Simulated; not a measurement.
# Pressure series in NbAgO3

Start from NbAgO3 in the cubic perovskite structure (space group Pm-3m, No. 221; a = 3.950 Å; a cell from a computed database, its experimental status unchecked).

Cell and atoms are relaxed at each pressure.

Calculations: PBEsol (plane waves to 420 eV, PAW, no spin-orbit coupling), earlier PAW set.

```json
[
 {"case": "base", "density": "6.70 g/cm³", "band gap": "1.40 eV", "shortest interatomic distance": "1.975 Å"},
 {"case": "pressure −2 GPa", "density": "6.64 g/cm³", "band gap": "1.39 eV", "shortest interatomic distance": "1.982 Å"},
 {"case": "pressure −1 GPa", "density": "6.67 g/cm³", "band gap": "1.40 eV", "shortest interatomic distance": "1.978 Å"},
 {"case": "pressure 0.3 GPa", "density": "6.71 g/cm³", "band gap": "1.41 eV", "shortest interatomic distance": "1.974 Å"},
 {"case": "pressure 0.7 GPa", "density": "6.72 g/cm³", "band gap": "1.41 eV", "shortest interatomic distance": "1.973 Å"},
 {"case": "pressure 1.5 GPa", "density": "6.75 g/cm³", "band gap": "1.41 eV", "shortest interatomic distance": "1.971 Å"},
 {"case": "pressure 3 GPa", "density": "6.80 g/cm³", "band gap": "1.42 eV", "shortest interatomic distance": "1.966 Å"},
 {"case": "pressure 5 GPa", "density": "6.86 g/cm³", "band gap": "1.43 eV", "shortest interatomic distance": "1.960 Å"},
 {"case": "pressure 7.5 GPa", "density": "(withheld)", "band gap": "(withheld)", "shortest interatomic distance": "(withheld)"},
 {"case": "pressure 10 GPa", "density": "7.00 g/cm³", "band gap": "1.45 eV", "shortest interatomic distance": "1.947 Å"}
]
```

**Question.** Some entries are withheld; estimate them.

**Answer.** 
- pressure 7.5 GPa, density: 6.93 g/cm³
- pressure 7.5 GPa, band gap: 1.44 eV
- pressure 7.5 GPa, shortest interatomic distance: 1.953 Å

Load acts through the strain it causes; cell and atoms are relaxed under it. Whether these cells are dynamically stable was not tested. Competing high-pressure phases were not computed. Many cubic perovskites are stable only at high temperature; tilts and polar distortions were not tested.

The program is a code for electronic structure.
